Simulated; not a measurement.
Impurities on the Si(k) site of 4H silicon carbide. The bounds on chemical potentials count only the phases computed here (the very stable NbC isn't among them, so Nb's formation energy comes out too low); "not settled" covers levels within 0.1 eV of a band edge and carriers that are partly localised. "Quenched" marks neutral cells with an odd number of electrons that lost their moment in the run; the isolated neutral impurity would keep an unpaired spin.

All values below come from PBE, PAW (plane waves to 420 eV). Cell and caveats: 96-site cell; 2×2×2 shifted k-points; host gap 2.23 eV; charged states image-corrected; no spin–orbit coupling; no Hubbard U; corrections pass 1 eV, so highly charged states may be off by several tenths; flagged in the runs: for some of the defects a doubtful potential alignment, a host whose relaxation on this sampling wasn't shown to rest, a strain field that reaches the edge of the cell, host ions not shown at rest.

```csv
impurity,neighbours in the neutral state (Å),moment (μB),E_f of the neutral state (eV; limit and bounding phases),levels above the VBM (eV)
W,"C 2.02, C 2.02, C 2.03, C 2.08",2.0,"4.41 (C-rich, hexagonal WC)",(+2/+1) 0.70; (+1/0) 1.29
B,"C 1.74, C 1.76, C 1.77, C 1.77",quenched,–,shallow acceptor
Mo,"C 2.03, C 2.03, C 2.03, C 2.07",2.0,"4.21 (C-rich, tetragonal MoSi2)",not settled
Fe,"C 1.90, C 1.90, C 1.90, C 1.91",not spin-polarised,"3.62 (C-rich, FeSi (P2_13))",(+1/0) 0.37; (0/−1) 1.51
As,"C 1.94, C 1.95, C 1.95, C 1.95",quenched,"3.79 (Si-rich, SiAs2 (Pbam))",not settled
Nb,"C 2.04, C 2.06, C 2.07, C 2.13",1.0,"3.78 (C-rich, Nb5Si3 (I4/mcm))",(+1/0) 1.63
Ge,"C 1.96, C 1.96, C 1.97, C 1.97",not spin-polarised,–,none in the gap
```

Deep levels: W, Fe, Nb. Shallow donors: none. Shallow acceptors: B. No level in the gap: Ge. Not decided here: Mo, As.
